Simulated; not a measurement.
```xyz
75
Lattice="11.3127 0.0000 0.0000 -5.6564 9.7971 0.0000 0.0000 0.0000 29.1400" Properties=species:S:1:pos:R:3 pbc="T T T"
Se     1.8839     1.0945     8.9337
Se    -0.0047     4.3593     8.9321
Se    -1.8787     7.6216     8.9321
Se     5.6552     1.0851     8.9227
Se     3.7685     4.3571     8.9227
Se     1.8835     7.6133     8.9321
Se     9.4230     1.0842     8.9337
Se     7.5455     4.3550     8.9227
Se     5.6623     7.6184     8.9337
Ga    -0.0068     2.1819    10.1085
Ga    -1.8901     5.4462    10.1163
Ga    -3.7634     8.7121    10.1085
Ga     3.7762     2.1821    10.1050
Ga     1.8849     5.4372    10.1163
Ga     0.0052     8.7109    10.1163
Ga     7.5349     2.1793    10.1050
Ga     5.6580     5.4357    10.1050
Ga     3.7702     8.7003    10.1085
Ga    -0.0124     2.1861    12.5501
Ga    -1.8925     5.4480    12.5629
Ga    -3.7569     8.7148    12.5501
Ga     3.7797     2.1874    12.5488
Ga     1.8845     5.4342    12.5629
Ga     0.0080     8.7121    12.5629
Ga     7.5286     2.1796    12.5488
Ga     5.6608     5.4302    12.5488
Ga     3.7694     8.6933    12.5501
Se     1.8849     1.1055    13.7111
Se    -0.0120     4.3580    13.7409
Se    -1.8763     7.6285    13.7409
Se     5.6532     1.0927    13.7432
Se     3.7760     4.3550    13.7432
Se     1.8883     7.6077    13.7409
Se     9.4129     1.0796    13.7111
Se     7.5399     4.3495    13.7432
Se     5.6714     7.6120    13.7111
S     10.0203     1.2546    17.0719
S     -2.1686     4.2673    17.0426
S     -3.0587     7.2856    17.0521
S      1.7328     0.4920    17.0719
S      0.8762     3.5054    17.0521
S      0.0000     6.5314    17.0358
S     -0.8765     9.5416    17.0426
S      3.9123     2.7556    17.0409
S      3.0451     5.7854    17.0426
S      2.1825     8.8033    17.0521
S      6.9702     2.0104    17.0409
S      6.0866     5.0311    17.0409
S      5.2161     8.0505    17.0719
W      0.0000     0.0000    18.6602
W     -0.8663     3.0171    18.6388
W     -1.7411     6.0293    18.6230
W     -2.6103     9.0388    18.6388
W      2.1787     2.2562    18.6384
W      1.3054     5.2746    18.6230
W      0.4357     8.2903    18.6230
W      5.2239     1.5056    18.6221
W      4.3483     4.5203    18.6221
W      3.4766     7.5383    18.6388
W      8.2695     0.7588    18.6384
W      7.3969     3.7712    18.6221
W      6.5209     6.7822    18.6384
S     10.0038     1.2649    20.2322
S     -2.1790     4.2761    20.2110
S     -3.0443     7.2779    20.2175
S      1.7499     0.5011    20.2322
S      0.8757     3.5217    20.2175
S      0.0000     6.5314    20.2053
S     -0.8636     9.5461    20.2110
S      3.9237     2.7625    20.2103
S      3.0426     5.7720    20.2110
S      2.1687     8.7946    20.2175
S      6.9585     2.0168    20.2103
S      6.0869     5.0178    20.2103
S      5.2154     8.0311    20.2322
```

All values below come from PBE+D3(BJ) (plane waves to 420 eV, PAW). Scalar-relativistic, without spin–orbit coupling; with elements this heavy it can move edges by tenths of an eV. Its k-point mesh 3×3×1, Fermi–Dirac width 0.01 eV. A dipole correction is on.

Task: Name the layers and their stacking, and give its binding, gap and band alignment.

Result: WS2 (√13×√13) on GaSe (3×3), twisted by 166.1° (WS2 trigonal-prismatic (1H); layers strained to one cell).
```
Property                                                                                                           Value
---------------------------------------------------------------------------------------------------  -------------------
step of the vacuum level across the stack (top less bottom)                                                     +0.01 eV
in-plane strain of WS2 against the same sheet relaxed alone                                                       -0.7 %
interaction energy of the frozen layers                                                                     -21.3 meV/Å²
interaction energy without the D3 term at this geometry                                                      +4.5 meV/Å²
PBE gap over the mesh and listed points off it                                                                   1.81 eV
valence and conduction edges under the vacuum level of the lower face                                   5.50 and 3.69 eV
valence and conduction offsets, upper less lower, from the shift of the potential inside the sheets   +0.20 and +0.12 eV
pair of offsets from the separate layers' vacuum levels                                               +0.16 and +0.08 eV
alignment                                                                                            type II (staggered)
```

The type II label follows from the offsets of the layers' own edges. In the stack itself the top valence state, at Γ, which sets the gap, is a hybrid shared about equally between GaSe and WS2, so at this level the valence edge is not confined to one layer.
